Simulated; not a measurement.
We look at the energy of one form of C over another. The value is E(A) − E(B), in meV per atom.

A: C (T-carbon, the diamond net with a C4 tetrahedron in place of each atom, Fd-3m), 8 atoms in the cell, k-point mesh 8×8×8 on the run's own vectors.
```
C
1.0
    0.00000     3.75690     3.75690
    3.75690     0.00000     3.75690
    3.75690     3.75690     0.00000
C
8
Direct
  0.07054   0.07054   0.07054
  0.17946   0.17946   0.17946
  0.07054   0.07054   0.78838
  0.17946   0.17946   0.46162
  0.46162   0.17946   0.17946
  0.78838   0.07054   0.07054
  0.17946   0.46162   0.17946
  0.07054   0.78838   0.07054
```

B: C (diamond, Fd-3m), 2 atoms in the cell, k-point mesh 16×16×16 on the run's own vectors.
```
CELL_PARAMETERS angstrom
      0.00000     1.78581     1.78581
      1.78581     0.00000     1.78581
      1.78581     1.78581     0.00000
ATOMIC_POSITIONS crystal
  C  0.25000 0.25000 0.25000
  C  0.00000 0.00000 0.00000
```

All numbers come from an electronic-structure code, plane waves with PAW, its PAW set soft_1, cutoff 420 eV, 500 eV for r2SCAN. The structures are at rest with PBE; other levels are single points on them. HSE06 runs on coarser k-point meshes, mended by the PBE difference between the two meshes. Neutral cells; Fermi-Dirac smearing of at most 0.05 eV in the solids, energies taken to zero width. The lattices are those relaxed with PBE, so at other levels the solids can be strained, which adds to the spread. A dispersion term (D3(BJ), or D4 for r2SCAN) was computed beside these levels and is taken off wherever the name lacks it. Static lattices, no vibrational contributions. The structures are the rest points that the relaxations reached, not proven lowest. No phonons were computed, so the higher form may be unstable once its symmetry is let go.

### Question
Predict the value from r2SCAN.

### Answer
1297 meV/atom for A less B, so C (diamond, Fd-3m) (B) lies lower.

### Question
List the value at the remaining levels and say how far they part.

### Answer
```tsv
Functional	value (meV/atom)	less r2SCAN
PBE	1171	-126
HSE06	1284	-13
```

The levels span 126 meV/atom, from PBE (1171) to r2SCAN (1297).
